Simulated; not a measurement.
## Pressure series in Se

Base system: Se (space group P3_121, No. 152; a = 4.5294 Å, c = 5.0424 Å; made of chains).

Cell and atoms are relaxed at each pressure.

Calculations: DFT with PBE, PAW potentials and a 420 eV plane-wave cutoff, no spin-orbit coupling, earlier PAW set.

### Question
Only one of these has no band gap. Which?
A) pressure 4.5 GPa
B) pressure 15 GPa
C) pressure 2.1 GPa

### Answer
B, pressure 15 GPa. Computed: pressure 4.5 GPa: 0.29 eV; pressure 2.1 GPa: 0.54 eV; pressure 15 GPa: zero

From pressure 4.5 GPa on, the axis ratio c/a lies over 15 % from the base's, so the cell there is far from its starting form. Load acts through the strain it causes; cell and atoms are relaxed under it. Whether these cells are dynamically stable was not tested. Competing high-pressure phases were not computed. No dispersion term is included, though the crystal is made of layers, chains or molecules, so its spacings can come out too wide. The zero or small gap of Se under pressure 4.5 GPa and Se under pressure 15 GPa can change with the level of theory.
